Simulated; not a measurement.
Starting geometry of a relaxation of a model of amorphous Hf36O70, as a machine-learned potential (CHGNet) left it. It is a model cell: composition and starting density were chosen by hand, and all elements were melted together. Formal charges leave 4 electrons over.

```
CELL_PARAMETERS angstrom
     11.42491     0.00000     0.00000
      0.00000    11.42491     0.00000
      0.00000     0.00000    11.42491
ATOMIC_POSITIONS crystal
  Hf 0.05854 0.73928 0.84804
  Hf 0.22089 0.16212 0.55556
  Hf 0.49531 0.49276 0.00661
  Hf 0.97045 0.55012 0.08459
  Hf 0.29478 0.93541 0.70486
  Hf 0.83796 0.12183 0.77136
  Hf 0.27133 0.11660 0.13765
  Hf 0.59678 0.83555 0.50456
  Hf 0.79901 0.06843 0.22344
  Hf 0.07440 0.20345 0.31264
  Hf 0.77468 0.54777 0.51228
  Hf 0.52392 0.61739 0.29986
  Hf 0.77676 0.83545 0.98044
  Hf 0.32371 0.63668 0.49939
  Hf 0.53040 0.14058 0.58915
  Hf 0.01343 0.68270 0.54140
  Hf 0.53726 0.16461 0.12665
  Hf 0.55944 0.97521 0.83014
  Hf 0.60186 0.26880 0.86211
  Hf 0.13610 0.07575 0.88962
  Hf 0.91921 0.96731 0.46887
  Hf 0.35674 0.40448 0.70733
  Hf 0.90615 0.27361 0.02630
  Hf 0.63502 0.58637 0.76080
  Hf 0.36970 0.69158 0.80730
  Hf 0.18610 0.91677 0.38939
  Hf 0.82226 0.25974 0.49846
  Hf 0.69759 0.41151 0.24504
  Hf 0.38315 0.35098 0.37481
  Hf 0.54133 0.87045 0.15029
  Hf 0.78912 0.74857 0.28040
  Hf 0.21389 0.38149 0.02989
  Hf 0.09244 0.41004 0.52650
  Hf 0.26359 0.64387 0.19444
  Hf 0.78795 0.83700 0.69861
  Hf 0.02931 0.87728 0.12497
  O  0.84351 0.42372 0.12195
  O  0.65451 0.12964 0.74000
  O  0.33876 0.50486 0.09048
  O  0.40663 0.86124 0.82949
  O  0.15472 0.90630 0.82101
  O  0.81987 0.91646 0.31787
  O  0.95700 0.74340 0.69820
  O  0.20193 0.30318 0.41256
  O  0.76619 0.95686 0.84294
  O  0.31249 0.41941 0.87831
  O  0.89202 0.99524 0.65185
  O  0.55665 0.11644 0.95016
  O  0.77142 0.87371 0.51894
  O  0.48363 0.29027 0.72296
  O  0.96397 0.83762 0.95651
  O  0.74369 0.71942 0.83932
  O  0.94446 0.51103 0.57131
  O  0.53383 0.99299 0.49472
  O  0.20042 0.10088 0.72164
  O  0.13929 0.01022 0.06120
  O  0.03830 0.38054 0.99335
  O  0.43267 0.72300 0.18034
  O  0.05913 0.85191 0.50243
  O  0.70067 0.68786 0.60786
  O  0.70038 0.46969 0.64706
  O  0.21606 0.07553 0.29949
  O  0.14789 0.57565 0.49468
  O  0.88955 0.68009 0.42379
  O  0.03503 0.93506 0.29363
  O  0.43258 0.04799 0.71793
  O  0.63044 0.02140 0.19633
  O  0.92625 0.70788 0.16825
  O  0.19340 0.32740 0.64701
  O  0.23850 0.19957 0.97283
  O  0.12990 0.52589 0.14840
  O  0.85798 0.12111 0.39125
  O  0.27034 0.98615 0.53155
  O  0.17258 0.27156 0.17633
  O  0.48990 0.68450 0.46846
  O  0.65772 0.21911 0.50786
  O  0.70053 0.59499 0.33864
  O  0.45380 0.56190 0.70630
  O  0.98707 0.31870 0.41930
  O  0.52283 0.31620 0.02436
  O  0.88573 0.24255 0.65809
  O  0.39059 0.21850 0.50230
  O  0.59494 0.88549 0.98220
  O  0.07484 0.09882 0.47220
  O  0.69162 0.23795 0.20026
  O  0.35007 0.45806 0.53063
  O  0.30799 0.75501 0.63987
  O  0.60512 0.80162 0.31945
  O  0.62165 0.44885 0.87363
  O  0.53953 0.42355 0.33870
  O  0.70072 0.76555 0.12549
  O  0.21537 0.66859 0.87225
  O  0.85629 0.96294 0.09484
  O  0.77835 0.40258 0.40171
  O  0.97567 0.14179 0.89723
  O  0.25451 0.75319 0.36737
  O  0.77637 0.24717 0.90855
  O  0.41677 0.01499 0.12677
  O  0.61107 0.87499 0.68918
  O  0.34869 0.54601 0.32788
  O  0.16591 0.77104 0.13065
  O  0.50472 0.64025 0.90956
  O  0.94165 0.18535 0.17720
  O  0.40618 0.23167 0.23217
  O  0.97843 0.60687 0.92742
  O  0.59436 0.52764 0.14619
```

The numbers are results of PBE, scalar-relativistic without spin-orbit coupling (plane waves to 420 eV, PAW), not measurements. Sampling: the zone centre alone; Fermi-Dirac width 0.02 eV; no spin polarisation. The cell may change its shape at fixed volume.

Neighbours within Hf-Hf 3.34 Å, Hf-O 2.62 Å, O-O 1.58 Å count as bonded. Two cations that share two anions don't count as bonded, nor two that share one unless they lie closer than Hf-Hf 3.25 Å.

Question: What does the relaxation do?

Answer: The energy falls by 36 meV/atom in 28 steps, and the largest force component goes from 0.93 to 0.028 eV/Å. The calculation finished and met its thresholds. Stress components of up to 2.1 GPa stay. Mean coordination at one set of cut-offs (metal atoms count anions alone where O, N, F or Cl are present): Hf 5.83 to 5.94, O 3.00 to 3.06. A later run seeded with moments lost them.

Question: Which 12 atoms move most, and how (Å, apart from the cell's own change and a common shift)?

Answer: 
| atom | dx | dy | dz |
|---|---|---|---|
| O101 | -0.13 | 0.45 | 0.84 |
| O65 | -0.23 | 0.80 | -0.20 |
| O102 | -0.39 | 0.14 | 0.47 |
| O64 | 0.15 | -0.30 | -0.50 |
| O59 | -0.32 | 0.02 | -0.46 |
| O49 | 0.03 | -0.40 | -0.29 |
| O61 | 0.36 | -0.24 | -0.21 |
| O92 | 0.05 | 0.25 | 0.37 |
| Hf27 | -0.08 | 0.37 | 0.21 |
| Hf35 | 0.11 | -0.32 | -0.21 |
| Hf24 | 0.19 | -0.29 | -0.17 |
| Hf34 | -0.09 | 0.16 | 0.34 |
